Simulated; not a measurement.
ZrAl₃ (I4/mmm, No. 139) was calculated with r²SCAN (plane waves, PAW).

From the output:

```
Relaxation: its limit of steps is 80 (relax.max_steps)
Crystal: 8 atoms, lattice volume = 140.610 Å³
Basis set: ecut = 560 eV, 4209 PW (Γ), FFT grids on a1+a3, a2+a3, a3, exchange–correlation on 96×96×216 points (27 copies of the dense FFT grid, shifted against one another)
Bands: 29, of which v1, the nominal top of the filled ones, is band 21 counted from 1 (20 counted from 0)
Symmetry: 16 space group operations
Space group: I4/mmm (ITA 139), of the structure as read, at distance tolerance 5.2e-5 Å
k-points: 641 of 8000
Functional: x = r2scan, c = r2scan; τ floored in thin density (d = 2e-4 eV/Å³)
SCF iter   1: F=—  HF=-11636.608556 eV  |F-HF|=—  |Δ(HF+E_count)|=         —  Δρ=4.60e-3  dr2=2.78e-2  dr2_τ=4.26e-2
SCF iter   2: F=—  HF=-11636.733219 eV  |F-HF|=—  |Δ(HF+E_count)|=   1.25e-1  Δρ=3.18e-3  dr2=1.41e-2  dr2_τ=2.88e-4
  ...
SCF 1 converged in 7 iterations: F = -11636.731536 eV  dr2 = 1.44e-8
Crystal: 8 atoms, lattice volume = 140.610 Å³
Initial density: handed on by an earlier stage of this run
SCF 2 converged in 6 iterations: F = -11636.731063 eV  dr2 = 9.27e-9
Crystal: 8 atoms, lattice volume = 140.610 Å³
SCF 3 converged in 9 iterations: F = -11636.731637 eV  dr2 = 7.38e-13
Crystal: 8 atoms, lattice volume = 140.610 Å³
SCF 4 converged in 4 iterations: F = -11636.731641 eV  dr2 = 9.80e-10
Crystal: 8 atoms, lattice volume = 140.610 Å³
SCF iter   4: F=—  HF=-11636.731641 eV  |F-HF|=—  |Δ(HF+E_count)|=  7.09e-11  Δρ=1.47e-7  dr2=1.42e-11  dr2_τ=3.06e-12
SCF iter   5: F=-11636.731641 eV  HF=-11636.731641 eV  |F-HF|=7.28e-12  |Δ(HF+E_count)|=  2.55e-11  Δρ=2.55e-8  dr2=1.45e-12  dr2_τ=1.26e-13
SCF 5 converged in 5 iterations: F = -11636.731641 eV  dr2 = 1.45e-12
SCF converged after 5 iterations
Free energy (F): -11636.731641 eV
Internal energy: -11636.715435 eV  (E = F + TS)
E sigma→0 (E₀):  -11636.723538 eV
Fermi energy:    10.204722 eV
--- Forces (eV/Å), atoms counted from 1 ---
  atom   1  Zr     0.00000000     0.00000000     0.00193443
  atom   2  Zr     0.00000000    -0.00000000    -0.00193443
  atom   3  Al     0.00000000     0.00000000    -0.00000000
  atom   4  Al     0.00000000     0.00000000    -0.00000000
  atom   5  Al     0.00000000    -0.00000000     0.00000000
  atom   6  Al     0.00000000    -0.00000000     0.00000000
  atom   7  Al     0.00000000     0.00000000     0.00040165
  atom   8  Al     0.00000000     0.00000000    -0.00040165
--- Stress (GPa, compression-positive) ---
       -2.101305      -0.000000       0.000000
       -0.000000      -2.101305       0.000000
       -0.000000      -0.000000      -2.092599
  P = ⅓ Tr σ = -2.0984 GPa (-20.984 kbar)
```

Task: Write an input file that produces this run.

Result: One answer among several that fit: 
Input:
```yaml
crystal:
  lattice:
    - [-2.0137278815, 2.0137278815, 8.6687395667]
    - [2.0137278815, -2.0137278815, 8.6687395667]
    - [2.0137278815, 2.0137278815, -8.6687395667]
  atoms:
    - { symbol: Zr, position: [0.1187242529, 0.1187242529, 0.0] }
    - { symbol: Zr, position: [0.8812757471, 0.8812757471, 0.0] }
    - { symbol: Al, position: [0.5, 0.0, 0.5] }
    - { symbol: Al, position: [0.0, 0.5, 0.5] }
    - { symbol: Al, position: [0.75, 0.25, 0.5] }
    - { symbol: Al, position: [0.25, 0.75, 0.5] }
    - { symbol: Al, position: [0.3744854976, 0.3744854976, 0.0] }
    - { symbol: Al, position: [0.6255145024, 0.6255145024, 0.0] }
basis:
  ecutwfc: 560
  ecutrho_ratio: 4
  xc_grid: 3
kpoints:
  mp_grid: { grid: [20, 20, 20] }
hamiltonian:
  xc: r2scan
  dispersion: none
  pseudopotentials: { kind: paw }
scf:
  occupations: { method: fermi_dirac, width: 0.05 }
output:
  forces: true
  stress: true
  eigenvalues: true
relax:
  f_tol: 0.004
  escape_saddle: false
  max_steps: 80
  cell: { stress_tol: 0.02, fix: [volume] }
```

The cell is one volume of an energy–volume scan, off the minimum.

The PAW data were made under PBE.

The program is a first-principles code.
